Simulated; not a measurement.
The starting structures come from a database of crystals and need not be the phases stable at ambient conditions.

 Where the default PAW files enter, the runs use the earlier of the program's two default sets.

By LDA and PBEsol, the system below comes out a metal.

Here is the system:

```
CELL_PARAMETERS angstrom
      3.74268     0.00000     0.00000
      0.00000     3.74268     0.00000
      1.87134    -1.87134     1.87134
ATOMIC_POSITIONS crystal
  Sb 0.00000 0.00000 0.00000
```

Space group of this cell: Im-3m, bcc (W type). The cell is taken as given; by PBEsol its mean pressure is -0.7 GPa.

The current runs along the normal of the first two printed vectors, the (001) plane. All runs by the program, plane waves and PAW, without spin-orbit coupling; the base is PBEsol.

```tsv
run	mean pressure (GPa)	G/A, both spins (10¹⁵ S/m²)
base	-0.7	1.41
all lengths scaled by 0.98	3.8	[?]
all lengths scaled by 1.02	-4.1	[?]
lda in place of pbesol	-1.9	1.41
lengths across the current scaled by 0.98, ions clamped	2.2	1.45
lengths across the current scaled by 1.02, ions clamped	-3.1	[?]
lengths along the current scaled by 0.97, ions clamped	1.4	1.46
lengths along the current scaled by 1.03, ions clamped	-2.5	1.38
```

Question: Complete the blanks.

Answer: 
- all lengths scaled by 0.98, G/A, both spins (10¹⁵ S/m²): 1.48
- all lengths scaled by 1.02, G/A, both spins (10¹⁵ S/m²): 1.34
- lengths across the current scaled by 1.02, ions clamped, G/A, both spins (10¹⁵ S/m²): 1.39
